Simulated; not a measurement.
**Run on a (110) slab of PbI2 (cut from a parent of space group no. 164; 15 atoms in the cell): self-consistent single point**

Method: PBE, PAW files (plane waves).

This input was run:

Input:
```yaml
# PbI2
crystal:
  lattice:
    - [7.184460, 0.000000, 0.000000]
    - [0.000000, 7.909520, 0.000000]
    - [0.000000, 0.000000, 25.225400]
  atoms:
    - { symbol: Pb, position_ang: [0.000000, 5.932140, 8.000009] }
    - { symbol: Pb, position_ang: [0.000000, 1.977380, 10.306291] }
    - { symbol: Pb, position_ang: [0.000000, 5.932140, 12.612700] }
    - { symbol: Pb, position_ang: [0.000000, 1.977380, 14.919008] }
    - { symbol: Pb, position_ang: [0.000000, 5.932140, 17.225391] }
    - { symbol: I, position_ang: [1.861134, 3.295636, 8.000009] }
    - { symbol: I, position_ang: [5.323326, 0.659124, 8.000009] }
    - { symbol: I, position_ang: [1.861134, 7.250396, 10.306291] }
    - { symbol: I, position_ang: [5.323326, 4.613884, 10.306291] }
    - { symbol: I, position_ang: [1.861134, 3.295636, 12.612700] }
    - { symbol: I, position_ang: [5.323326, 0.659124, 12.612700] }
    - { symbol: I, position_ang: [1.861134, 7.250396, 14.919008] }
    - { symbol: I, position_ang: [5.323326, 4.613884, 14.919008] }
    - { symbol: I, position_ang: [1.861134, 3.295636, 17.225391] }
    - { symbol: I, position_ang: [5.323326, 0.659124, 17.225391] }
basis:
  ecutwfc: 420.0
kpoints:
  mp_grid:
    grid: [3, 2, 1]
hamiltonian:
  xc: pbe
  pseudopotentials:
    paw: { folder: ./paw }
    kind: paw
efield:
  axis: 3
  dipole_correction: true
scf:
  occupations:
    method: cold
    width: 0.136
output:
  forces: true
  eigenvalues: true
```

The program printed (abridged):

```
WARN dft: RAYON_NUM_THREADS=1 ignored (pool sized by the plan → 1); use --threads N
Pseudopotentials: kind: paw
Pseudopotential: Pb, paw, valence charge 14
Pseudopotential: I, paw, valence charge 17
Crystal: 15 atoms, lattice volume = 1433.449 Å³
Basis set: ecut = 420 eV, 27975 PW (Γ), exchange–correlation on 100×108×360 points (8 copies of the dense FFT grid, shifted against one another)
Bands: 144, of which v1, the nominal top of the filled ones, is band 120 counted from 1 (119 counted from 0)
Symmetry: 2 space group operations
k-points: 4 of 6
Initial density: superposition of atomic densities (neutral atoms: chi_scale 0, normalization atom)
Initial wavefunctions: pseudopotential atomic-orbital guess
Eigensolver: davidson
Functional: x = pbe(κ = 0.804, μ = 0.2195149727645171), c = pbe(β = 0.06672455060314922)
iter 1 solved again at ethr=2.88e-3 eV; its pass at ethr=3.10e-3 eV (dr2=6.90e0 eV) is discarded
SCF iter   1: F=—  HF=-134684.830991 eV  |F-HF|=—  |Δ(HF+E_count)|=         —  Δρ=1.11e-2  dr2=6.77e0  ethr=2.88e-3  p=0.000 e·Å  D=4.73e-10 V/Å  ΔV_dip=-0.00 eV  dr2_dipole=2.12e-10  V_vac-E_F(+/−)=4.87/4.87 eV  ⟨swp⟩=1.0  Hψ=3709  notcnv=0
all-band conjugate gradients solve this SCF's bands
efield: sawtooth ramp at fractional position 0.9500 (placed from the atoms, in the widest stretch of the axis that holds none …
preconditioner: auto → Resta (q_TF=auto, 2.025 Å⁻¹)
SCF iter   2: F=—  HF=-134682.944490 eV  |F-HF|=—  |Δ(HF+E_count)|=    1.89e0  S|Δr|=    0.00e0  Δρ=4.75e-3  dr2=5.26e-1  ethr=2.82e-3  p=-0.000 e·Å  D=-2.19e-6 V/Å  ΔV_dip=0.00 eV  dr2_dipole=6.93e-10  V_vac-E_F(+/−)=4.70/4.70 eV  ⟨swp⟩=4.5  [...]
SCF iter   3: F=—  HF=-134682.864796 eV  |F-HF|=—  |Δ(HF+E_count)|=   7.97e-2  S|Δr|=    0.00e0  Δρ=2.47e-3  dr2=1.04e-1  ethr=2.19e-4  p=0.000 e·Å  D=1.84e-6 V/Å  ΔV_dip=-0.00 eV  dr2_dipole=1.70e-9  V_vac-E_F(+/−)=4.63/4.63 eV  ⟨swp⟩=2.0  Hψ=777  [...]
SCF iter   4: F=—  HF=-134682.875852 eV  |F-HF|=—  |Δ(HF+E_count)|=   1.11e-2  S|Δr|=    0.00e0  Δρ=8.10e-4  dr2=3.69e-2  ethr=4.34e-5  p=-0.000 e·Å  D=-9.16e-6 V/Å  ΔV_dip=0.00 eV  dr2_dipole=1.24e-8  V_vac-E_F(+/−)=4.52/4.52 eV  ⟨swp⟩=3.0  Hψ=856  [...]
SCF iter   5: F=—  HF=-134682.873487 eV  |F-HF|=—  |Δ(HF+E_count)|=   2.36e-3  S|Δr|=    0.00e0  Δρ=3.86e-4  dr2=8.30e-3  ethr=1.54e-5  p=0.000 e·Å  D=5.63e-6 V/Å  ΔV_dip=-0.00 eV  dr2_dipole=8.75e-9  V_vac-E_F(+/−)=4.56/4.56 eV  ⟨swp⟩=2.0  Hψ=624  [...]
SCF iter   6: F=—  HF=-134682.872837 eV  |F-HF|=—  |Δ(HF+E_count)|=   6.50e-4  S|Δr|=    0.00e0  Δρ=1.33e-4  dr2=3.99e-4  ethr=3.46e-6  p=-0.000 e·Å  D=-3.77e-6 V/Å  ΔV_dip=0.00 eV  dr2_dipole=9.46e-10  V_vac-E_F(+/−)=4.54/4.54 eV  ⟨swp⟩=1.2  Hψ=665 [...]
SCF iter   7: F=—  HF=-134682.872959 eV  |F-HF|=—  |Δ(HF+E_count)|=   1.22e-4  S|Δr|=    0.00e0  Δρ=3.38e-5  dr2=1.62e-5  ethr=1.66e-7  p=0.000 e·Å  D=7.03e-6 V/Å  ΔV_dip=-0.00 eV  dr2_dipole=1.33e-8  V_vac-E_F(+/−)=4.53/4.53 eV  ⟨swp⟩=2.0  Hψ=636  [...]
SCF iter   8: F=—  HF=-134682.872840 eV  |F-HF|=—  |Δ(HF+E_count)|=   1.19e-4  S|Δr|=    0.00e0  Δρ=8.34e-6  dr2=1.24e-6  ethr=6.75e-9  p=-0.000 e·Å  D=-1.60e-5 V/Å  ΔV_dip=0.00 eV  dr2_dipole=4.23e-8  V_vac-E_F(+/−)=4.53/4.53 eV  ⟨swp⟩=2.0  Hψ=976  [...]
SCF iter   9: F=—  HF=-134682.872841 eV  |F-HF|=—  |Δ(HF+E_count)|=   1.00e-6  S|Δr|=    0.00e0  Δρ=2.65e-6  dr2=3.24e-7  ethr=5.19e-10  p=0.000 e·Å  D=2.68e-5 V/Å  ΔV_dip=-0.00 eV  dr2_dipole=1.46e-7  V_vac-E_F(+/−)=4.53/4.53 eV  ⟨swp⟩=3.0  Hψ=1149 [...]
SCF iter  10: F=—  HF=-134682.872841 eV  |F-HF|=—  |Δ(HF+E_count)|=   1.08e-7  S|Δr|=    0.00e0  Δρ=1.75e-6  dr2=3.09e-7  ethr=4.17e-11  p=-0.000 e·Å  D=-3.31e-5 V/Å  ΔV_dip=0.00 eV  dr2_dipole=1.89e-7  V_vac-E_F(+/−)=4.53/4.53 eV  ⟨swp⟩=15.5  [...]
SCF iter  11: F=-134682.872841 eV  HF=-134682.872841 eV  |F-HF|=3.20e-8  |Δ(HF+E_count)|=   3.94e-8  S|Δr|=    0.00e0  Δρ=7.46e-7  dr2=3.22e-8  ethr=4.17e-11  p=-0.000 e·Å  D=-1.06e-5 V/Å  ΔV_dip=0.00 eV  dr2_dipole=1.59e-8  V_vac-E_F(+/−)=4.53/4.53 [...]
SCF 1 converged in 11 iterations: F = -134682.872841 eV  dr2 = 3.22e-8
SCF converged after 11 iterations
Stability not checked (fill_not_monotonic)
Free energy (F): -134682.872841 eV
Harris-Foulkes:  -134682.872841 eV  (|F-HF|=3.20e-8)
Internal energy: -134682.872841 eV  (E = F + TS)
E sigma→0 (E₀):  -134682.872841 eV
Fermi energy:    0.212879 eV
Step filling:    the computed levels leave a gap of 2.1571 eV = 15.9 smearing widths
Dipole field:    D = 0.000053 V/Å  (p = 0.000417 e·Å, saw-weighted, corrected)
Work function:   Φ+ = 4.5320 eV   Φ− = 4.5333 eV
Levels:          The Fermi level and band energies are counted from a zero that moves with the ramp; work functions are not
--- Per-component energies (eV) ---
  E_band       = -5787.219506
  E_kinetic    = 3038.526601
  E_local      = -146462.100239  (includes V_loc(G=0)·N_el)
  E_nonlocal   = 2673.859044
  E_hartree    = 70680.132247
  E_xc         = -2107.269781
  E_vxc        = -1796.617019  (∫ρ·V_xc dr)
  E_paw        = -99783.422592  (= ΣΔE_a)
  E_vpaw       = -4601.119082  (= ΣTr[D̂ρ^β])
  E_aug_tail   = -0.024967  (compensation charges beyond the density's cutoff)
  E_efield     = 0.000000  (sawtooth field / dipole correction)
  E_vefield    = 0.000000  (∫n·V_field dr)
  E_ewald      = 37277.426846
  E_smearing   = 0.000000  (= −TS)
  E_closure    = 0.000000  (closes the sum)
  Σ components = -134682.872841   (vs F -134682.872841, Δ=0.00e0)
--- Forces (eV/Å), atoms counted from 1 ---
  atom   1  Pb     0.00000000     0.00000000     0.65489530
  atom   2  Pb     0.00000000     0.00000000    -0.47503418
  atom   3  Pb     0.00000000     0.00000000     0.00001132
  atom   4  Pb     0.00000000     0.00000000     0.47541276
  atom   5  Pb     0.00000000     0.00000000    -0.65493849
  atom   6  I     -0.20392087     0.17900314     0.02748909
  atom   7  I      0.20392087    -0.17900314     0.02748909
  atom   8  I     -0.07800060    -0.25648065    -0.34804823
  atom   9  I      0.07800060     0.25648065    -0.34804823
  atom  10  I      0.15552940     0.03876953    -0.00010401
  atom  11  I     -0.15552940    -0.03876953    -0.00010401
  atom  12  I     -0.07799044    -0.25647804     0.34806174
  atom  13  I      0.07799044     0.25647804     0.34806174
  atom  14  I     -0.20400488     0.17901850    -0.02759496
  atom  15  I      0.20400488    -0.17901850    -0.02759496
  max |Σ_I F_I| component: 4.60e-5 eV/Å
--- Band table (eV) ---
  k-point 0: bands = ["-45.0783", "-45.0782", "-45.0782", "-45.0781", "-45.0694", "-45.0693", "-45.0693", "-45.0692", "-45.0615", "-45.0615", "-45.0614", "-45.0614", "-45.0319", "-45.0318", "-45.0317", "-45.0316", "-45.0306", "-45.0306", "-45.0305", [...]
  k-point 1: bands = ["-45.0782", "-45.0782", "-45.0782", "-45.0781", "-45.0694", "-45.0693", "-45.0693", "-45.0692", "-45.0615", "-45.0615", "-45.0614", "-45.0614", "-45.0319", "-45.0318", "-45.0317", "-45.0317", "-45.0306", "-45.0306", "-45.0305", [...]
  k-point 2: bands = ["-45.0782", "-45.0782", "-45.0781", "-45.0781", "-45.0694", "-45.0693", "-45.0693", "-45.0692", "-45.0615", "-45.0615", "-45.0614", "-45.0614", "-45.0319", "-45.0318", "-45.0318", "-45.0317", "-45.0306", "-45.0306", "-45.0305", [...]
  k-point 3: bands = ["-45.0782", "-45.0782", "-45.0781", "-45.0781", "-45.0694", "-45.0693", "-45.0693", "-45.0692", "-45.0615", "-45.0615", "-45.0614", "-45.0614", "-45.0319", "-45.0318", "-45.0318", "-45.0317", "-45.0306", "-45.0306", "-45.0305", [...]
```

The run converged in 11 iterations.

The starting cell comes from a database of computed structures (which also holds hypothetical and non-ambient phases and stackings), without a prior relaxation at this level. The slab is cut from that crystal, and its faces are unrelaxed. Its lattice was rescaled in the plane by a random factor within 2.5 % of one. Spin-orbit coupling is off. Spin polarisation is off, though cut faces can carry moments; a gap of a slab can lie between surface states.

Cost on one core of a shared machine: roughly 60 s.
